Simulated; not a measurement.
Carrier properties of ZnS under load (space group I-4m2)

```yaml
crystal:
  lattice:
    - [0.00000, 2.66165, 2.72282]
    - [2.66165, 0.00000, 2.72282]
    - [2.66165, 2.66165, 0.00000]
  atoms:
    - { symbol: Zn, position: [0.00000, 0.00000, 0.00000] }
    - { symbol: S, position: [0.25000, 0.25000, 0.25000] }
```

The numbers are results of PBE with spin-orbit coupling, rigid bands (plane waves, PAW), not measurements. Condition of this run: uniaxial stress along [001] of -1 GPa (compression positive) (the target of the relaxation). Geometry: cell and atoms relaxed with PBEsol, then loaded as said.

```
Item                                                                                                                                                              Result
---------------------------------------------------------------------------------------------------------------------------------------  -------------------------------
band gap                                                                                                                                                         2.16 eV
electron conductivity mass (300 K, dilute)                                                                                                                      0.188 mₑ
hole conductivity mass (300 K, dilute)                                                                                                   0.74 (x), 0.74 (y), 0.87 (z) mₑ
effective density of states N_c (300 K)                                                                                                                      2.0e18 cm⁻³
effective density of states N_v (300 K)                                                                                                                      3.0e19 cm⁻³
density-of-states mass, electrons                                                                                                                               0.186 mₑ
density-of-states mass, holes                                                                                                                                    1.12 mₑ
Seebeck coefficient, n-type 1e19 cm⁻³, 300 K                                                                                                                   -108 μV/K
Seebeck coefficient, p-type 1e19 cm⁻³, 300 K                                                                                                                    357 μV/K
best p-type power factor at 300 K for τ = 10 fs (best axis; densities from 1e16 to 1e21 cm⁻³ tried, whether or not they can be reached)     15.8 μW/(cm·K²) at 3e20 cm⁻³
```

Rigid bands; masses and Seebeck coefficients take one relaxation time τ for all states and one kind of carrier; polarons and phonon drag are left out. Geometry: cell and atoms relaxed with PBEsol.
